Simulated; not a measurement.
Consider the following.

```
CELL_PARAMETERS angstrom
      4.58231     0.00000     0.00000
      2.29116     3.96840     0.00000
      2.29116    -1.32280     3.88311
ATOMIC_POSITIONS crystal
  Cd 0.99525 0.00238 0.00713
  Te 0.50475 0.24762 0.74287
```

No spin polarisation.

Calculations: PBE (plane waves to 420 eV, PAW, without spin-orbit coupling). Settings: 9×9×9 k-points, 0.05 eV Fermi–Dirac smearing.

**Question.** What is the computed band gap?

**Answer.** 0.59 eV.

**Question.** Predict the space group.

**Answer.** R3m (No. 160).

With Te present, leaving out spin-orbit coupling can change the band edges. The cells carry an imposed strain or load. Whether these cells are dynamically stable was not tested. The cell was made from CdTe in the zinc blende structure (space group F-43m, No. 216) by this change: biaxial strain −2.08 %, plane normal [111], relaxed out of plane.

The program is a quantum-chemistry and plane-wave code.
